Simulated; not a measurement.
Base system: BeSe in the zinc blende structure (space group F-43m, No. 216; a = 5.129 Å).

The change: a negative pressure, −2 GPa.

Levels (PAW): PBEsol (420 eV, no spin-orbit coupling); r2SCAN (500 eV, no SOC); HSE06 (420 eV, scalar-relativistic without spin-orbit coupling).

One geometry, relaxed with PBEsol, under each level:

Notes on the quantities. hole mass: degenerate bands, along [100].

```tsv
level	band gap	lowest conduction level above the VBM at special points	electron mass	hole mass	pressure
PBEsol	2.52 eV	X 2.52 eV; U 3.66 eV; K 3.66 eV; Γ 4.09 eV	0.85 mₑ along k, 0.27 mₑ across (at X)	0.23, 0.48, 0.48 mₑ (at Γ)	-1.99 GPa
r2SCAN	3.14 eV	X 3.14 eV; U 4.27 eV; K 4.27 eV; Γ 4.98 eV	0.87 mₑ along k, 0.27 mₑ across (at X)	0.25, 0.48, 0.48 mₑ (at Γ)	-0.55 GPa
HSE06	?	?	–	–	–
```

Problem. Give the withheld HSE06 results.

Solution. 
- HSE06, band gap: 3.50 eV
- HSE06, lowest conduction level above the VBM at special points: X 3.50 eV; U 4.67 eV; K 4.67 eV; Γ 5.32 eV

Single points use the geometry relaxed with PBEsol. Their cutoffs differ, which shifts pressures a little. HSE06 gaps are upper bounds (no full band path). Load acts through the strain it causes; cell and atoms are relaxed under it. Masses are band curvatures over ±0.01 Å⁻¹ around the edge. Along k means along the line from Γ to the band edge. No phonon test of stability was made.
